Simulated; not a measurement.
HgS: element substitutions

The reference is HgS (space group P3_221, No. 154; a = 4.465 Å, c = 9.758 Å).

Each row replaces one element on all its sites; cell and atoms are relaxed.

Method: PBE, no spin-orbit coupling.

Candidates:
(a) S → Se
(b) Hg → Tl
(c) Hg → Au

For the base:

Volume per atom: 28.08 Å³

Question: Order them by volume per atom, highest first.

Answer: (a) S → Se (30.02 Å³), (b) Hg → Tl (25.12 Å³), (c) Hg → Au (19.52 Å³)

Stability against distortions to lower symmetry was not tested. As relaxed here, TlS and AuS are hypothetical phases, not in the database extracts checked. For HgSe in this form, whether it has been made was not checked. All final runs are without spin polarisation. An odd electron count without spin: TlS and AuS. TlS (to Fm-3m) changed shape or symmetry markedly on relaxing and may have left the parent's structure type. This is not the structure that HgSe has at room temperature and ambient pressure.
